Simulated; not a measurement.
A structure of TiSe2 on GaS (TiSe2 octahedral (1T); layers strained to one cell) off equilibrium:

```yaml
crystal:
  lattice:
    - [3.59134, 0.00000, 0.00000]
    - [-1.79567, 3.11019, 0.00000]
    - [0.00000, 0.00000, 28.84000]
  atoms:
    - { symbol: S, position: [0.66667, 0.33333, 0.31207] }
    - { symbol: Ga, position: [0.33333, 0.66667, 0.34986] }
    - { symbol: Ga, position: [0.33333, 0.66667, 0.43516] }
    - { symbol: S, position: [0.66667, 0.33333, 0.47295] }
    - { symbol: Se, position: [0.00000, 0.00000, 0.58044] }
    - { symbol: Ti, position: [0.66667, 0.33333, 0.63419] }
    - { symbol: Se, position: [0.33333, 0.66667, 0.68793] }
```

The numbers are results of PBE (plane waves to 420 eV, PAW), not measurements. Scalar-relativistic, without spin–orbit coupling; the runs are not spin-polarised. Its k-point mesh 15×15×1, Fermi–Dirac width 0.05 eV. A dipole correction is on.

Q: What forces act on the atoms (eV/Å, in the order given)?

A: 
```
atom     Fx     Fy      Fz
----  -----  -----  ------
S1    0.000  0.000  -0.099
Ga2   0.000  0.000   0.023
Ga3   0.000  0.000  -0.056
S4    0.000  0.000  -0.019
Se5   0.000  0.000   0.356
Ti6   0.000  0.000   0.005
Se7   0.000  0.000  -0.210
```
